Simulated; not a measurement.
# Antifluorite Na2Te

Computed with HSE06 (PAW).

Numerical settings: plane-wave cutoff 500 eV, 6×6×6 k mesh, gaussian smearing 0.02 eV, scalar-relativistic PAW data made under PBE.

Cell (relaxed at this level):

```xyz
3
Lattice="0.0000 3.6437 3.6437 3.6437 0.0000 3.6437 3.6437 3.6437 0.0000" Properties=species:S:1:pos:R:3 pbc="T T T"
Na     1.8218     1.8218     1.8218
Na     5.4655     5.4655     5.4655
Te     0.0000     0.0000     0.0000
```

| Quantity | Result |
|---|---|
| band gap | 2.87 eV (on the SCF k mesh) |

Spin–orbit coupling is not included; with these elements it can move the gap by several tenths of an eV or more.

It cost roughly 7 core-minutes of CPU time.
